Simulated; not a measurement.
**Habitual settings against a tight run: a (101) slab of MoS2 (cut from a parent of space group no. 160; 18 atoms in the cell)**

Self-consistent single point.

```yaml
crystal:
  lattice:
    - [3.18430, 0.00000, 0.00000]
    - [1.59215, 19.64086, 0.00000]
    - [0.00000, 0.00000, 15.02490]
  atoms:
    - { symbol: Mo, position: [0.02611, 0.26119, 0.43925] }
    - { symbol: Mo, position: [0.34304, 0.59486, 0.43673] }
    - { symbol: Mo, position: [0.69318, 0.92610, 0.44106] }
    - { symbol: Mo, position: [0.53536, 0.24337, 0.62516] }
    - { symbol: Mo, position: [0.88354, 0.57813, 0.62112] }
    - { symbol: Mo, position: [0.20508, 0.90943, 0.61758] }
    - { symbol: S, position: [0.67248, 0.02036, 0.33277] }
    - { symbol: S, position: [0.57753, 0.17719, 0.48556] }
    - { symbol: S, position: [0.99675, 0.35241, 0.33420] }
    - { symbol: S, position: [0.91678, 0.51306, 0.48397] }
    - { symbol: S, position: [0.32415, 0.68511, 0.33121] }
    - { symbol: S, position: [0.24892, 0.84800, 0.48527] }
    - { symbol: S, position: [0.15069, 0.00338, 0.51780] }
    - { symbol: S, position: [0.10965, 0.15832, 0.66630] }
    - { symbol: S, position: [0.49017, 0.33521, 0.51168] }
    - { symbol: S, position: [0.42422, 0.49254, 0.67110] }
    - { symbol: S, position: [0.84640, 0.66926, 0.51267] }
    - { symbol: S, position: [0.75778, 0.82454, 0.66829] }
```

Method: PBE, PAW files (plane waves).

Base settings: basis.ecutwfc = 420 eV; kpoints.mp_grid.grid = 5 1 1; hamiltonian.xc = pbe; hamiltonian.pseudopotentials = {kind: paw} (the program's default PAW files); scf.occupations.method = methfessel_paxton; scf.occupations.width = 0.1 eV; efield.axis = 3; efield.dipole_correction = true.

Tight run (finer mesh or higher cutoff; not a proven limit): basis.ecutwfc: 420 eV → 590 eV; kpoints.mp_grid.grid: 5 1 1 → 7 1 1; scf.convergence.dr2_threshold: default (1e-07 eV) → 1e-09 eV. It gave Fermi level (on the code's own zero) 0.25 eV; largest force (vector length) 4.460 eV/Å.

Quick runs, as changes from the base:
- A: the base itself
- B: basis.ecutwfc: 420 eV → 335 eV; kpoints.mp_grid.grid: 5 1 1 → 2 2 1; hamiltonian.xc: pbe → lda; scf.convergence.dr2_threshold: default (1e-07 eV) → 0.001 eV [LDA (PW92)]
- C: basis.ecutwfc: 420 eV → 210 eV; kpoints.mp_grid.grid: 5 1 1 → 2 2 1; scf.occupations.method: methfessel_paxton → gaussian; scf.occupations.width: 0.1 eV → 0.2 eV

Energies are extrapolated to zero smearing width, which holds to low order in the width alone.

Dashes: energy of B, another energy zero.

† marks runs with another functional, U, potentials or spin treatment: their distance from the tight run is not a convergence error alone.

The count of work is k-points × plane waves × bands × iterations; it is no time. 

The starting cell comes from a database of computed structures (which also holds hypothetical and non-ambient phases and stackings), without a prior relaxation at this level. The slab is cut from that crystal, and its faces are unrelaxed. Its atoms were displaced at random. Spin polarisation is off. In the base run, forces exceed 1 eV/Å. Without a gap this mesh is coarse (it stands for a supercell whose shortest in-plane vector is 16 Å).

```csv
run,energy less tight (meV/atom),largest miss in a force vector (eV/Å),count of work / tight
A,10.8,0.353,0.43
B†,–,1.333,0.30
C,1022.5,1.089,0.16
```

Among the runs at the tight run's level, the energy misses run from 10.8 to 1022.5 meV/atom.

Left out of this page: 3 runs of the series outside the window shown, repeating another row's setting, or not comparable.

Keys are those of the program.
